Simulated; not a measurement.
Step 2 of the relaxation of H interstitial in zinc-blende InAs, charge 0: positions (Å) and forces (eV/Å). Computed with PBE, PAW (plane waves to 420 eV). 2×2×2 shifted k-points, spin-polarised from a moment of 1 μB. The relaxation began from host sites, with small random moves. Other starts of this defect can end lower.

```
65
Lattice="12.3714 0.0000 0.0000 0.0000 0.0000 -12.3714 0.0000 12.3714 0.0000" Properties=species:S:1:pos:R:3:forces:R:3 pbc="T T T"
In     0.0912     0.0315    -0.0320   -0.0223    0.0294   -0.1198
In     0.0576     3.0712    -3.0351   -0.6640   -0.6585   -0.5447
In     3.0355     3.0612    -0.0560    0.0506    0.5053   -0.0073
In     3.0508     0.0532    -3.0565   -0.2309    0.2571   -0.1327
As     1.4572     4.6208    -1.6041    0.8387    0.5540    0.6295
As     1.5409     1.5918    -4.7199   -0.0504   -0.3097    0.4096
As     4.6201     1.5901    -1.5375    0.3269   -0.3340   -0.0756
As     4.6466     4.6337    -4.6166   -0.0087    0.0479   -0.0703
In     0.0148     6.1855    -0.0079   -0.1125    0.0893    0.1005
In    -0.0044     9.2622    -3.1006   -0.1664   -0.2143   -0.2393
In     3.0942     9.2735     0.0051   -0.0536    0.0247   -0.0516
In     3.0839     6.1659    -3.0776    0.0293    0.0463    0.0176
As     1.5350    10.7708    -1.6214    0.2236    0.2011    0.5265
As     1.5668     7.7169    -4.6333   -0.0540    0.0928   -0.0544
As     4.6358     7.7442    -1.5518   -0.0090   -0.1332    0.0319
As     4.5815    10.8706    -4.5935    0.2598   -0.1228   -0.0985
In    -0.0047    -0.0198    -6.2027    0.0273    0.0688    0.0316
In     0.0022     3.0823    -9.2654   -0.1414    0.2299    0.1162
In     3.1194     3.1025    -6.1847    0.0454    0.1238   -0.1287
In     3.0824     0.0047    -9.2881   -0.0333    0.0652   -0.0095
As     1.5370     4.6313    -7.7118    0.1312    0.0754   -0.1133
As     1.5527     1.6339   -10.8215    0.0150   -0.6395    0.1939
As     4.6301     1.5346    -7.7233    0.0945    0.0035   -0.0498
As     4.6200     4.6129   -10.8260   -0.0132    0.0700   -0.1218
In     0.0054     6.1926    -6.1828   -0.0347   -0.0400    0.0594
In     0.0059     9.2936    -9.2913   -0.1546   -0.0255    0.0006
In     3.1136     9.2895    -6.1666   -0.0898   -0.0256    0.0217
In     3.0975     6.1890    -9.2646   -0.0198   -0.1534   -0.0085
As     1.5506    10.8122    -7.7310    0.0491    0.0462   -0.0364
As     1.5531     7.7318   -10.8102   -0.0114   -0.0395   -0.1229
As     4.6368     7.7410    -7.7216    0.0569   -0.0434    0.0305
As     4.6425    10.8101   -10.8092   -0.0556    0.1248   -0.1175
In     6.1840    -0.0082    -0.0055   -0.0828    0.0501    0.0155
In     6.1980     3.0933    -3.0921    0.0051   -0.0147   -0.0126
In     9.2443     3.1035     0.0239    0.1920   -0.0447   -0.0166
In     9.2465    -0.0226    -3.0950    0.1897    0.1452    0.0347
As     7.7263     4.6353    -1.5425    0.0009    0.0559    0.0182
As     7.7200     1.5427    -4.6509    0.0422   -0.0340    0.0811
As    10.8054     1.5278    -1.5083   -0.0670    0.0826   -0.2287
As    10.8651     4.6275    -4.6198   -0.1899   -0.0418    0.0262
In     6.1832     6.1902     0.0000   -0.1197   -0.0586    0.0834
In     6.1700     9.3067    -3.0918   -0.0165   -0.0739   -0.1066
In     9.2894     9.2780     0.0062    0.0957   -0.0402    0.0555
In     9.2817     6.1782    -3.0773    0.0495   -0.1149   -0.1791
As     7.7359    10.8039    -1.5356   -0.0981    0.0787   -0.0048
As     7.7359     7.7349    -4.6190   -0.0842    0.0170   -0.0448
As    10.8235     7.7220    -1.5563    0.0226    0.0735    0.1376
As    10.8322    10.8236    -4.6395   -0.0650    0.0060    0.0285
In     6.1668    -0.0170    -6.1645   -0.0361   -0.0206   -0.0656
In     6.1910     3.0848    -9.2633   -0.0987   -0.0116   -0.0575
In     9.2825     3.0867    -6.1797    0.0702    0.1919    0.1135
In     9.2925    -0.0096    -9.2714    0.0189    0.0175   -0.0405
As     7.7332     4.6395    -7.7296   -0.0031   -0.0313    0.0499
As     7.7247     1.5351   -10.8194   -0.0090   -0.0351    0.0704
As    10.8297     1.5572    -7.7174   -0.0580   -0.1507   -0.1126
As    10.8451     4.6368   -10.8245   -0.1333    0.0309    0.0343
In     6.1834     6.1799    -6.1774    0.0410    0.0758    0.0411
In     6.1902     9.2744    -9.2671    0.0256   -0.0352    0.0213
In     9.2816     9.2769    -6.1791    0.0307   -0.0822    0.0077
In     9.2756     6.1840    -9.2719    0.1182   -0.0120   -0.0399
As     7.7322    10.8140    -7.7198   -0.0078    0.0915   -0.0091
As     7.7339     7.7342   -10.8172    0.0143    0.0000   -0.0406
As    10.8346     7.7301    -7.7295   -0.0312    0.0785   -0.0548
As    10.8601    10.8605   -10.8656   -0.0142   -0.0714    0.1300
H      1.5329     1.4914    -1.5073   -0.0244   -0.0383   -0.0018
```

The cell's energy here lies 0.29 eV above the relaxed end, reached after 13 steps.
